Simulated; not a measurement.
We consider MgO2H2 (P-3m1, No. 164), described by PBEsol-D3(BJ) (PAW).

Run with plane-wave cutoff 520 eV, 12×12×8 k mesh (along the axes of the cell as run), Fermi–Dirac smearing 0.01 eV, scalar-relativistic PAW data made under PBE.

Computed at the level's own relaxed cell.

Task: Estimate the bulk modulus, lattice parameter a and lattice parameter c that the calculation returns.

Result: 
- bulk modulus: 62.6 GPa
- lattice parameter a: 3.125 Å
- lattice parameter c: 4.481 Å

Note: the volume lies 7 % below that of the published cell; the bulk modulus comes from volumes at which shape and atoms were relaxed.

Static lattice: no zero-point or thermal effects.
